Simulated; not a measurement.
Base system: ZrO$_{2}$ in the fluorite structure (space group Fm-3m, No. 225).

```
CELL_PARAMETERS angstrom
      0.00000     2.54466     2.54466
      2.54466     0.00000     2.54466
      2.54466     2.54466     0.00000
ATOMIC_POSITIONS crystal
  Zr 0.00000 0.00000 0.00000
  O  0.25000 0.25000 0.25000
  O  0.75000 0.75000 0.75000
```

The other end (x = 1) is HfO₂ in the fluorite structure (space group Fm-3m, No. 225): 10.79 Å³/atom, gap 4.30 eV; this end may not be an ambient phase.

All numbers come from r2SCAN (PAW; 500 eV plane waves; no SOC).

Base values:

The volume per atom is 10.98 Å³.

Modification: Hf replaces 33.3 % of the Zr, ordered in a cell of 9 atoms (starting symmetry I4/mmm) and fully relaxed.

Starting cell:

```
CELL_PARAMETERS angstrom
      0.00000    -2.53954    -2.53954
      0.00000    -2.53954     2.53954
     -7.61861     2.53954     0.00000
ATOMIC_POSITIONS crystal
  Zr 0.00000 0.00000 0.00000
  Zr 0.33333 0.33333 0.66667
  Hf 0.66667 0.66667 0.33333
  O  0.41667 0.91667 0.83333
  O  0.75000 0.25000 0.50000
  O  0.08333 0.58333 0.16667
  O  0.25000 0.75000 0.50000
  O  0.58333 0.08333 0.16667
  O  0.91667 0.41667 0.83333
```

**Question.** What does the calculation give for the mean first-shell distances after the change?

**Answer.** The mean first-shell distances amounts to Zr–O 2.202 Å (end compound 2.204 Å), Hf–O 2.194 Å (end compound 2.190 Å).

**Question.** What does the calculation give for the volume per atom after the change?

**Answer.** The volume per atom decreases by 0.067 Å³ to 10.92 Å³.

These are small ordered cells, not random alloys; other orderings at the same x differ. With Hf present, leaving out spin-orbit coupling can change the band edges. Whether these cells are dynamically stable was not tested. This is not the structure that ZrO2 has at room temperature and ambient pressure. This is not the structure that HfO2 has at room temperature and ambient pressure.
